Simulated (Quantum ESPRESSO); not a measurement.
**A self-consistent single point of La3S3N (Pnma, 28 atoms in the cell) with Quantum ESPRESSO**

Computed with PBEsol, GBRV 1.5 ultrasoft (PBESOL) pseudopotentials (plane waves; Quantum ESPRESSO).

This input was run:

```fortran
&CONTROL
  calculation = 'scf',
  prefix = 'la3s3n',
  outdir = './tmp',
  pseudo_dir = './',
  verbosity = 'high',
  tprnfor = .true.,
  tstress = .true.,
/
&SYSTEM
  ibrav = 0,
  nat = 28,
  ntyp = 3,
  ecutwfc = 40,
  ecutrho = 200,
  occupations = 'fixed',
  nbnd = 120,
/
&ELECTRONS
  conv_thr = 1.0e-11,
  mixing_beta = 0.7,
/
ATOMIC_SPECIES
La   138.9055  la_pbesol_v1.uspp.F.UPF
S     32.0600  s_pbesol_v1.4.uspp.F.UPF
N     14.0070  n_pbesol_v1.2.uspp.F.UPF
CELL_PARAMETERS {angstrom}
  12.082390000     0.000000000     0.000000000
   0.000000000     4.117480000     0.000000000
   0.000000000     0.000000000    13.084642000
ATOMIC_POSITIONS {crystal}
La    0.904890000    0.750000000    0.374400000
La    0.095110000    0.250000000    0.625600000
La    0.595110000    0.250000000    0.874400000
La    0.404890000    0.750000000    0.125600000
La    0.771140000    0.750000000    0.129900000
La    0.228860000    0.250000000    0.870100000
La    0.728860000    0.250000000    0.629900000
La    0.271140000    0.750000000    0.370100000
La    0.466130000    0.750000000    0.652820000
La    0.533870000    0.250000000    0.347180000
La    0.033870000    0.250000000    0.152820000
La    0.966130000    0.750000000    0.847180000
S     0.765730000    0.250000000    0.294940000
S     0.234270000    0.750000000    0.705060000
S     0.734270000    0.750000000    0.794940000
S     0.265730000    0.250000000    0.205060000
S     0.071670000    0.250000000    0.392900000
S     0.928330000    0.750000000    0.607100000
S     0.428330000    0.750000000    0.892900000
S     0.571670000    0.250000000    0.107100000
S     0.355470000    0.250000000    0.501590000
S     0.644530000    0.750000000    0.498410000
S     0.144530000    0.750000000    0.001590000
S     0.855470000    0.250000000    0.998410000
N     0.445070000    0.750000000    0.298040000
N     0.554930000    0.250000000    0.701960000
N     0.054930000    0.250000000    0.798040000
N     0.945070000    0.750000000    0.201960000
K_POINTS {automatic}
2 4 1  0 0 0
```

The program printed (abridged):

```
     Message from routine setup:
     using ibrav=0 with symmetry is DISCOURAGED, use correct ibrav instead
     G-vector sticks info
     --------------------
     sticks:   dense  smooth     PW     G-vecs:    dense   smooth      PW
     Sum        2837    2261    649               209923   150279   22833

     bravais-lattice index     =            0
     lattice parameter (alat)  =      22.8324  a.u.
     unit-cell volume          =    4392.8138 (a.u.)^3
     number of atoms/cell      =           28
     number of atomic types    =            3
     number of electrons       =       224.00
     number of Kohn-Sham states=          120
     kinetic-energy cutoff     =      40.0000  Ry
     charge density cutoff     =     200.0000  Ry
     scf convergence threshold =      1.0E-11
     mixing beta               =       0.7000
     number of iterations used =            8  plain     mixing
     Exchange-correlation= SLA  PW   PSX  PSC
                           (   1   4  10   8   0   0   0)

     crystal axes: (cart. coord. in units of alat)
               a(1) = (   1.000000   0.000000   0.000000 )
               a(2) = (   0.000000   0.340784   0.000000 )
               a(3) = (   0.000000   0.000000   1.082951 )

     reciprocal axes: (cart. coord. in units 2 pi/alat)
               b(1) = (  1.000000  0.000000  0.000000 )
               b(2) = (  0.000000  2.934414  0.000000 )
               b(3) = (  0.000000  0.000000  0.923402 )

     ./la_pbesol_v1.uspp.F.UPF
     Pseudo is Ultrasoft + core correction, Zval = 11.0
     Using radial grid of  995 points,  8 beta functions with:
     Q(r) pseudized with  8 coefficients,  rinner =    1.700   1.700   1.700
                                                       1.700   1.700   1.700
                                                       1.700

     ./s_pbesol_v1.4.uspp.F.UPF
     Pseudo is Ultrasoft + core correction, Zval =  6.0
   [... lines left out ...]
   [... 17 lines left out ...]
        24        S      tau(  24) = (  0.8554700  0.2500000  0.9984100  )
        25        N      tau(  25) = (  0.4450700  0.7500000  0.2980400  )
        26        N      tau(  26) = (  0.5549300  0.2500000  0.7019600  )
        27        N      tau(  27) = (  0.0549300  0.2500000  0.7980400  )
        28        N      tau(  28) = (  0.9450700  0.7500000  0.2019600  )

     number of k points=     6
                       cart. coord. in units 2pi/alat
        k(    1) = (   0.0000000   0.0000000   0.0000000), wk =   0.2500000
        k(    2) = (   0.0000000   0.7336034   0.0000000), wk =   0.5000000
        k(    3) = (   0.0000000  -1.4672069   0.0000000), wk =   0.2500000
        k(    4) = (  -0.5000000   0.0000000   0.0000000), wk =   0.2500000
        k(    5) = (  -0.5000000   0.7336034   0.0000000), wk =   0.5000000
        k(    6) = (  -0.5000000  -1.4672069   0.0000000), wk =   0.2500000

     Dense  grid:   209923 G-vectors     FFT dimensions: ( 108,  36, 120)

     Smooth grid:   150279 G-vectors     FFT dimensions: (  96,  32, 100)

     Initial potential from superposition of free atoms

     starting charge     223.6469, renormalised to     224.0000

     negative rho (up, down):  9.140E-01 0.000E+00
     Self-consistent Calculation

     iteration #  1     ecut=    40.00 Ry     beta= 0.70
     Davidson diagonalization with overlap

---- Real-time Memory Report at c_bands before calling an iterative solver
          1941 MiB given to the printing process from OS
           543 MiB allocation reported by mallinfo(arena+hblkhd)
------------------
     ethr =  1.00E-02,  avg # of iterations =  2.0

     negative rho (up, down):  8.459E-01 0.000E+00

     total energy              =   -1594.83496373 Ry
     estimated scf accuracy    <       7.28189635 Ry

     iteration #  2     ecut=    40.00 Ry     beta= 0.70
     Davidson diagonalization with overlap

---- Real-time Memory Report at c_bands before calling an iterative solver
          2404 MiB given to the printing process from OS
           577 MiB allocation reported by mallinfo(arena+hblkhd)
------------------
     ethr =  3.25E-03,  avg # of iterations = 11.0

     negative rho (up, down):  5.951E-01 0.000E+00

     total energy              =   -1589.20311529 Ry
   [... lines left out ...]
     estimated scf accuracy    <       5.59266695 Ry

   [... 19 blocks of this kind left out ...]

     iteration # 23     ecut=    40.00 Ry     beta= 0.70
     Davidson diagonalization with overlap

---- Real-time Memory Report at c_bands before calling an iterative solver
          2438 MiB given to the printing process from OS
           614 MiB allocation reported by mallinfo(arena+hblkhd)
------------------
     ethr =  1.00E-13,  avg # of iterations =  1.3

     negative rho (up, down):  6.254E-01 0.000E+00

     total energy              =   -1599.05798525 Ry
     estimated scf accuracy    <          5.8E-11 Ry

     iteration # 24     ecut=    40.00 Ry     beta= 0.70
     Davidson diagonalization with overlap

---- Real-time Memory Report at c_bands before calling an iterative solver
          2441 MiB given to the printing process from OS
           614 MiB allocation reported by mallinfo(arena+hblkhd)
------------------
     ethr =  1.00E-13,  avg # of iterations =  2.8

     negative rho (up, down):  6.254E-01 0.000E+00
     End of self-consistent calculation

          k = 0.0000 0.0000 0.0000 ( 18767 PWs)   bands (ev):

   -22.0554 -22.0450 -22.0447 -22.0413 -21.9632 -21.9508 -21.9507 -21.9484
   -21.6639 -21.6618 -21.6578 -21.6557  -7.0482  -7.0464  -7.0027  -6.9282
    -6.3989  -6.3612  -6.3241  -6.2806  -6.2154  -6.1461  -6.0288  -6.0234
    -5.8116  -5.7647  -5.7195  -5.7128  -5.7117  -5.6280  -5.6190  -5.5999
    -5.5998  -5.5845  -5.5780  -5.5754  -5.5177  -5.4824  -5.4369  -5.4330
    -5.3745  -5.3663  -5.3308  -5.3206  -5.2486  -5.2377  -5.2357  -5.2226
    -2.5944  -2.2062  -2.1762  -2.0651  -1.7671  -1.6740  -1.6322  -1.5063
    -1.4650  -1.4235  -1.3837  -1.2940  -0.8905  -0.8570  -0.8013  -0.7028
     5.6434   5.8071   5.9207   5.9630   5.9977   6.3732   6.4156   6.4672
     6.5763   6.8255   6.8292   6.8596   6.8619   6.8768   6.9320   7.0126
     7.0929   7.1854   7.2299   7.2425   7.2645   7.2713   7.2812   7.3049
     7.3485   7.3530   7.7032   7.7504   7.7713   7.7792   7.8303   7.9056
     7.9386   8.0664   8.1460   8.2000   8.2174   8.2210   8.3387   8.4341
     8.4855   8.6176   8.6536   8.6817   8.7417   8.7484   8.8302   9.1366
    10.3898  10.9774  11.2015  11.2923  11.3789  11.6176  11.8797  12.0060

     occupation numbers
     1.0000   1.0000   1.0000   1.0000   1.0000   1.0000   1.0000   1.0000
     1.0000   1.0000   1.0000   1.0000   1.0000   1.0000   1.0000   1.0000
     1.0000   1.0000   1.0000   1.0000   1.0000   1.0000   1.0000   1.0000
     1.0000   1.0000   1.0000   1.0000   1.0000   1.0000   1.0000   1.0000
     1.0000   1.0000   1.0000   1.0000   1.0000   1.0000   1.0000   1.0000
     1.0000   1.0000   1.0000   1.0000   1.0000   1.0000   1.0000   1.0000
     1.0000   1.0000   1.0000   1.0000   1.0000   1.0000   1.0000   1.0000
     1.0000   1.0000   1.0000   1.0000   1.0000   1.0000   1.0000   1.0000
     1.0000   1.0000   1.0000   1.0000   1.0000   1.0000   1.0000   1.0000
     1.0000   1.0000   1.0000   1.0000   1.0000   1.0000   1.0000   1.0000
     1.0000   1.0000   1.0000   1.0000   1.0000   1.0000   1.0000   1.0000
     1.0000   1.0000   1.0000   1.0000   1.0000   1.0000   1.0000   1.0000
   [... lines left out ...]
     highest occupied, lowest unoccupied level (ev):     9.1366   10.3898
!    total energy              =   -1599.05798525 Ry
   [... lines left out ...]

     negative rho (up, down):  6.254E-01 0.000E+00

     Forces acting on atoms (cartesian axes, Ry/au):

     atom    1 type  1   force =    -0.00109282    0.00000000    0.01174546
     atom    2 type  1   force =     0.00109282    0.00000000   -0.01174546
     atom    3 type  1   force =     0.00109282    0.00000000    0.01174546
     atom    4 type  1   force =    -0.00109282   -0.00000000   -0.01174546
     atom    5 type  1   force =    -0.01253710    0.00000000   -0.00420043
     atom    6 type  1   force =     0.01253710   -0.00000000    0.00420043
   [... 17 lines left out ...]
     atom   24 type  2   force =     0.00246094    0.00000000   -0.00323993
     atom   25 type  3   force =     0.00411436   -0.00000000    0.00221469
     atom   26 type  3   force =    -0.00411436   -0.00000000   -0.00221469
     atom   27 type  3   force =    -0.00411436   -0.00000000    0.00221469
     atom   28 type  3   force =     0.00411436    0.00000000   -0.00221469

     Total force =     0.040280     Total SCF correction =     0.000010

     negative rho (up, down):  6.254E-01 0.000E+00
          total   stress  (Ry/bohr**3)                   (kbar)     P=        2.76
   0.00001506   0.00000000   0.00000000            2.22        0.00        0.00
   0.00000000   0.00003356   0.00000000            0.00        4.94        0.00
   0.00000000   0.00000000   0.00000776            0.00        0.00        1.14

   JOB DONE.
```

The run converged in 24 iterations.

The starting cell comes from a database of computed structures (which also holds hypothetical and non-ambient phases and stackings), without a prior relaxation at this level. Its lattice was rescaled by a random factor within 2.5 % of one.

Cost on one core of a shared machine: roughly 30 min.
